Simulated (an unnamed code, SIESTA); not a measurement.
An unnamed-code input for a relaxation of cell and atoms of Lu2C (R-3m, 3 atoms in the cell) (DFT, PBEsol, plane waves, PAW files made with PBE):

Unnamed-code input:
```yaml
# Lu2C
crystal:
  lattice:
    - [1.747255, 1.008778, 5.837680]
    - [-1.747255, 1.008778, 5.837680]
    - [0.000000, -2.017556, 5.837680]
  atoms:
    - { symbol: Lu, position: [0.240829, 0.240829, 0.240829] }
    - { symbol: Lu, position: [0.759171, 0.759171, 0.759171] }
    - { symbol: C, position: [0.500000, 0.500000, 0.500000] }
kpoints:
  mp_grid:
    grid: [9, 9, 9]
hamiltonian:
  xc: pbesol
  pseudopotentials:
    paw: { folder: ./paw }
    kind: paw
scf:
  occupations:
    method: gaussian
    width: 0.1
relax:
  cell: {}
output:
  forces: true
  eigenvalues: true
  stress: true
```

**Question.** Give the SIESTA input for the same structure, mesh, smearing and functional.

**Answer.** This is the input that was run; spellings and numerical settings could be chosen otherwise.

```
# files in the folder: Lu.psml C.psml (PseudoDojo PBEsol standard)
SystemName  Lu2C
SystemLabel Lu2C

NumberOfAtoms                3
NumberOfSpecies              2
%block ChemicalSpeciesLabel
  1 71 Lu
  2 6 C
%endblock ChemicalSpeciesLabel
LatticeConstant              1.0 Ang
%block LatticeVectors
     1.747255000    1.008778000    5.837680000
    -1.747255000    1.008778000    5.837680000
     0.000000000   -2.017556000    5.837680000
%endblock LatticeVectors
AtomicCoordinatesFormat      Fractional
%block AtomicCoordinatesAndAtomicSpecies
     0.240829000    0.240829000    0.240829000  1
     0.759171000    0.759171000    0.759171000  1
     0.500000000    0.500000000    0.500000000  2
%endblock AtomicCoordinatesAndAtomicSpecies

XC.functional                GGA
XC.authors                   PBEsol
PAO.BasisSize                DZP
PAO.EnergyShift              0.01 Ry
MeshCutoff                   400 Ry
%block kgrid.MonkhorstPack
    9   0   0  0.0
    0   9   0  0.0
    0   0   9  0.0
%endblock kgrid.MonkhorstPack
OccupationFunction           MP
OccupationMPOrder            0
ElectronicTemperature        100.0 meV

MaxSCFIterations             150
SCF.Mixer.Method             Pulay
SCF.Mixer.Weight             0.25
SCF.Mixer.History            6
SCF.DM.Tolerance             1.0E-04
Diag.ParallelOverK           true
MD.TypeOfRun                 CG
MD.Steps                     40
MD.MaxForceTol               0.02 eV/Ang
MD.VariableCell              true
MD.MaxStressTol              0.05 GPa
WriteForces                  true
```

Basis settings and potentials, where a program has them, do not carry over. This input uses DFT, GGA PBEsol, numerical atomic orbitals DZP, PseudoDojo PBEsol standard norm-conserving potentials (rewritten from UPF to PSML).

The starting cell comes from a database of computed structures (which also holds hypothetical and non-ambient phases and stackings), without a prior relaxation at this level.
